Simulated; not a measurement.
Functionals compared on the (10-10) surface of hexagonal MoN (a polytype with a = 2.86 Å, c = 11.40 Å and four formula units per cell, not the usual δ-MoN) in its 1x1 cell (cut with top plane 2 N, bottom plane 2 N), outermost plane spacing 0.83 Å in the ideal cut, in the program (plane waves, PAW). The structure was relaxed with PBE; the other rows are single points on it, each with its references at the same level. Cutoff 420 eV.

Model: 40-atom slab, Mo20N20, 11.6 Å thick at the start, 13x4x1 mesh, Fermi-Dirac 0.1 eV, dipole correction, all atoms relaxed; start symmetry kept, larger cells not searched; no spin, no spin-orbit, no U. These notes are the PBE run's.

```csv
functional,surface energy (J/m²),work function of the top face (eV),rough cost of the single point
PBE,1.95,4.76,–
LDA,2.50,5.12,about 10 core-minutes (a rough figure)
PBEsol,___,___,very roughly 10 core-minutes
RPBE,1.71,4.59,around 9 core-minutes (rough)
```

Problem. Fill in the missing entries.

Solution. 
- PBEsol, surface energy (J/m²): 2.31
- PBEsol, work function of the top face (eV): 4.87

The program is an electronic-structure code.
